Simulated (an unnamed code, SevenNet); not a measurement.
**AlB2-type YSi₂: properties by level of theory**

The cell is an idealized one with every silicon site filled. The real AlB2-type yttrium silicide has silicon vacancies, so its lattice constants aren't directly comparable.

```
level (code)           equilibrium lattice constant a (Å)  lattice parameter c (Å)
---------------------  ----------------------------------  -----------------------
SevenNet-0 (SevenNet)                               4.108                    3.954
LDA (unnamed code)                                        4.035                        ?
PBE (unnamed code)                                            ?                    3.957
PBE-D3(BJ) (unnamed code)                                     ?                    3.886
r²SCAN+rVV10 (unnamed code)                                   ?                        ?
```

Fill in the missing entries.


- LDA (unnamed code), lattice parameter c (Å): 3.860
- PBE (unnamed code), equilibrium lattice constant a (Å): 4.102
- PBE-D3(BJ) (unnamed code), equilibrium lattice constant a (Å): 4.055
- r²SCAN+rVV10 (unnamed code), equilibrium lattice constant a (Å): 4.065
- r²SCAN+rVV10 (unnamed code), lattice parameter c (Å): 3.978

Caveats: the relaxation could not lower the start's symmetry, so the cell can be a saddle point above a distorted one (SevenNet-0, LDA, PBE, PBE-D3(BJ), r²SCAN+rVV10). The unnamed code's density-functional and Hartree–Fock values are scalar-relativistic unless marked +SOC, with PAW data made under PBE.

Computed values are for the static lattice.
